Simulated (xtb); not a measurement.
xtb 6.7.1, GFN1-xTB: In(H)2(F)(NMe3) (CN(C)C.[F][InH2]), 17 atoms. The geometry is a generated start, not checked to be a minimum at this level.

```json
{
  "run_flags": "--grad",
  "method": "GFN1-xTB",
  "--acc": "1 (default)",
  "--etemp (K)": "300 (default)",
  "basis_functions": "52",
  "valence_electrons": "38"
}
```

```xyz
17

In    -1.4245     0.4037     1.5253
H     -0.6827    -0.1738     2.9266
H     -2.8789    -0.1441     0.8711
F     -1.2089     2.3398     1.3119
C      1.0696    -1.0830     0.3545
N      0.1435    -0.0836    -0.1515
C      0.8628     1.1333    -0.4992
C     -0.5763    -0.5879    -1.3087
H      1.8341    -1.3424    -0.3872
H      0.5147    -1.9823     0.6301
H      1.5564    -0.6939     1.2510
H      0.1465     1.8879    -0.8236
H      1.5997     0.9561    -1.2917
H      1.3664     1.5149     0.3896
H      0.1024    -0.8344    -2.1356
H     -1.1365    -1.4816    -1.0231
H     -1.2883     0.1711    -1.6395
```

One run each on 1 thread. Values of broydamp tried: 0.02, 0.05, 0.1, 0.2, 0.4 (default), 0.6, 0.8, 1.

Question: How does the count of SCC iterations change with broydamp, and where is it least?

Answer: Fewest SCC iterations, within one of each other: 0.4 (default) with 9, 0.6 with 8. The count rises to 14 at 0.02. All converge to one solution.

```csv
broydamp,SCC iterations,end
0.02,14,same solution
0.05,13,same solution
0.1,13,same solution
0.2,11,same solution
0.4 (default),9,same solution
0.6,8,same solution
0.8,11,same solution
1,11,same solution
```
